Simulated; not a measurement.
**Li2O with two functionals, 1 layer**

Consider Li₂O in the anti-fluorite structure (space group Fm-3m, No. 225; a = 4.626 Å). Axes: x, y, z lie along the cube axes.

(Cell as relaxed with PBE.)

Levels (PAW): PBE (420 eV, scalar-relativistic without spin-orbit coupling); r2SCAN (500 eV, no spin-orbit coupling).

Each level relaxes its own structure.

```json
[
 {"base": "volume per atom", "PBE": "8.25 Å³", "r2SCAN": "7.97 Å³"},
 {"base": "lattice parameter a", "PBE": "4.626 Å", "r2SCAN": "4.573 Å"},
 {"base": "band gap", "PBE": "4.98 eV", "r2SCAN": "5.77 eV"}
]
```

It is then changed as follows: a free-standing slab of 1 layer (3 atoms, 3 a layer) is cut normal to [111], with 15 Å of vacuum and the in-plane cell held at bulk.

| quantity | PBE | r2SCAN |
|---|---|---|
| band gap | 2.62 eV | (withheld) |
| valence-band top at Γ (three highest levels, from the VBM) | 0.00, 0.00, -1.20 eV | (withheld) |
| shortest interatomic distance | 1.990 Å | (withheld) |
| gap character | direct at Γ | (withheld) |

Question: What does r2SCAN give?

Answer: 
- band gap, r2SCAN: 3.07 eV
- valence-band top at Γ (three highest levels, from the VBM), r2SCAN: 0.00, 0.00, -1.26 eV
- shortest interatomic distance, r2SCAN: 1.970 Å
- gap character, r2SCAN: direct at Γ

PBE's band gap lies 0.45 eV below r2SCAN's; PBE's shortest interatomic distance lies 0.020 Å above r2SCAN's (1.0 %); the two agree on the gap character. Neither level is exact; r2SCAN is the comparison here, not a measurement.

Stability against distortions was not tested. Labels are those of the standard path for the cell's own space group.
